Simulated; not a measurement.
Effect of x(In) = 0.25, 8 atoms, Amm2 on GaN

Consider GaN in the zinc blende structure (space group F-43m, No. 216; a = 4.549 Å).

The other end (x = 1) is InN in the zinc blende structure (space group F-43m, No. 216): 16.09 Å³/atom, gap zero; this end may not be an ambient phase.

One thing is altered: In replaces 25.0 % of the Ga, ordered in a cell of 8 atoms (starting symmetry Amm2) and fully relaxed.

Level of theory: PBE, scalar-relativistic without spin-orbit coupling. Settings: 10×6×6 k-points, 0.05 eV Fermi–Dirac smearing, for the changed cell.

Volume per atom: 12.80 Å³ (base 11.76 Å³)
Density: 6.16 g/cm³ (base 5.91 g/cm³)
Shortest interatomic distance: 1.941 Å (base 1.970 Å)
Band gap: 0.66 eV (base 1.54 eV)
Gap character (in this cell's own zone, which can be folded): direct at Γ (base direct at Γ)
Electron mass: 0.081 mₑ along a, 0.085 mₑ along b, 0.093 mₑ along c (at Γ) (base 0.14 mₑ (at Γ))
Valence-band top at Γ (three highest levels, from the VBM): 0.00, -0.12, -0.18 eV (base 0.00, 0.00, 0.00 eV)
Mixing energy: +0.05 eV/atom (to 0.01 eV only: unlike meshes or grids)
Mean first-shell distances: Ga–N 1.995 Å (end compound 1.970 Å), In–N 2.125 Å (end compound 2.186 Å)

These are small ordered cells, not random alloys; other orderings at the same x differ. Masses are band curvatures over ±0.01 Å⁻¹ around the edge. Whether these cells are dynamically stable was not tested. All final runs are without spin polarisation. This is not the structure that GaN has at room temperature and ambient pressure. This is not the structure that InN has at room temperature and ambient pressure. A zero or small gap of InN can be the functional's error rather than a property of the material. Labels are those of the standard path for the cell's own space group.
